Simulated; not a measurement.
Element substitutions in As

Base system: As in the A7 type structure (space group R-3m, No. 166; a = 3.761 Å, c = 10.734 Å (hexagonal axes); layered).

Each row replaces one element on all its sites; cell and atoms are relaxed.

Method: r2SCAN+rVV10, PAW, 500 eV (no spin-orbit coupling).

```json
[
 {"case": "base", "shortest interatomic distance": "2.517 Å", "space group": "R-3m (No. 166)"},
 {"case": "As → Bi", "shortest interatomic distance": "3.068 Å", "space group": "R-3m (No. 166)"},
 {"case": "As → Ge", "shortest interatomic distance": "2.671 Å", "space group": "Pm-3m (No. 221)"},
 {"case": "As → Pb", "shortest interatomic distance": "3.209 Å", "space group": "R-3m (No. 166)"},
 {"case": "As → In", "shortest interatomic distance": "3.062 Å", "space group": "R-3m (No. 166)"}
]
```

Stability against distortions was not tested. As relaxed here, Ge is a hypothetical phase, not in the database extracts checked. For In in this form, whether it has been made was not checked. Ge, Pb and In left the A7 type on relaxing: Ge became simple cubic, and Pb and In became rhombohedral with one atom per primitive cell, though their space group is still R-3m. This is not the structure that Pb has at room temperature and ambient pressure. This is not the structure that In has at room temperature and ambient pressure.
